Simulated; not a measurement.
## C axis length of TaS2 (P6₃/mmc, No. 194) at several levels of theory

No measured value is used here.

**Question.** Put these levels in order of the c axis length that they give for TaS2 (P6₃/mmc, No. 194), smallest first: LDA, PBE, PBE-D4, PBEsol.

**Answer.** LDA (11.552 Å), PBE-D4 (11.979 Å), PBEsol (12.094 Å), PBE (13.920 Å)

Density-functional levels without +SOC have no spin–orbit coupling. The program's density-functional and Hartree–Fock values are scalar-relativistic unless marked +SOC, with PAW data made under PBE.
